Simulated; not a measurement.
The reference is NaOH (space group P2_1/m, No. 11; layered, stacked along the Cartesian z axis).

```xyz
6
Lattice="3.4046 0.0000 0.0000 0.0000 3.3708 0.0000 -1.6873 0.0000 5.4420" Properties=species:S:1:pos:R:3 pbc="T T T"
Na     0.8674     0.8427     4.4561
Na     0.8499     2.5281     0.9859
H      2.5641     0.8427     2.2889
H     -0.8468     2.5281     3.1531
O     -0.8319     2.5281     4.1272
O      2.5492     0.8427     1.3148
```

Cartesian axes are those of the cell as printed.

Level of theory: plane-wave PAW DFT at the PBEsol level (unnamed code 420 eV), spin-orbit coupling left out.

The change: the cell is stretched by 3.75 % along z with no lateral relaxation; the atoms relax in the strained cell.

Predict the stress tensor and what it implies for the stiffness.

Stress of the strained cell less that of the base (GPa, compression positive):
```
  -0.35    0.00   -0.01
   0.00   -0.23    0.00
  -0.01    0.00   -0.95
```

Then −Δσ_ii/ε with ε = 0.0375 gives secant stiffness values (nonlinear terms included at this strain): C33 ≈ 25 GPa and C13 ≈ 9.4 GPa.

No phonon test of stability was made. No dispersion term is included in the PBEsol runs.
